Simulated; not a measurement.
Base system: BP in the zinc blende structure (space group F-43m, No. 216; a = 4.5202 Å).

Now apply this change: full substitution P → Bi, then cell and atoms are relaxed.

Levels (PAW, earlier PAW set): PBEsol (420 eV, no SOC); r2SCAN (500 eV, without spin-orbit coupling); HSE06 (420 eV, no spin-orbit coupling); PBEsol+SOC (420 eV, spin-orbit coupling included); HSE06+SOC (420 eV, spin-orbit coupling included).

One geometry, relaxed with PBEsol, under each level:

Notes on the quantities. hole mass: degenerate bands, along [100].

The valence-band top lists the three highest levels at Γ (Kramers pairs under SOC), from the VBM.

| level | band gap | lowest conduction level above the VBM at special points | valence-band top at Γ | electron mass | hole mass | pressure |
|---|---|---|---|---|---|---|
| PBEsol | 0.43 eV | Γ 0.43 eV; L 0.45 eV; X 0.80 eV; K 1.24 eV | 0.00, 0.00, 0.00 eV | 0.033 mₑ (at Γ) | 0.032, 0.22, 0.22 mₑ (at Γ) | 0.00 GPa |
| r2SCAN | 0.52 eV | Γ 0.52 eV; L 0.59 eV; X 1.00 eV; K 1.48 eV | – | 0.035 mₑ (at Γ) | 0.033, 0.21, 0.21 mₑ (at Γ) | 1.61 GPa |
| HSE06 | 1.00 eV | Γ 1.03 eV; L 1.00 eV; X 1.30 eV | – | – | – | – |
| PBEsol+SOC | 0.24 eV | Γ 0.24 eV; L 0.27 eV; X 0.61 eV; K 1.03 eV | 0.00, 0.00, -1.35 eV | – | – | -0.11 GPa |
| HSE06+SOC | ___ | ___ | ___ | – | – | – |

Task: Give the withheld HSE06+SOC results.

Result: 
- HSE06+SOC, band gap: 0.75 eV
- HSE06+SOC, lowest conduction level above the VBM at special points: Γ 0.77 eV; L 0.75 eV; X 1.06 eV
- HSE06+SOC, valence-band top at Γ: 0.00, 0.00, -1.53 eV

Single points use the geometry relaxed with PBEsol. Their cutoffs differ, which shifts pressures a little. Differences between runs with and without spin-orbit coupling are approximate. Spin-orbit coupling, missing from the scalar runs, can matter with Bi. Masses are band curvatures over ±0.01 Å⁻¹ around the edge. No phonon test of stability was made. As relaxed here, BiB is a hypothetical phase, not in the database extracts checked. A zero or small gap of BiB can be the functional's error rather than a property of the material.
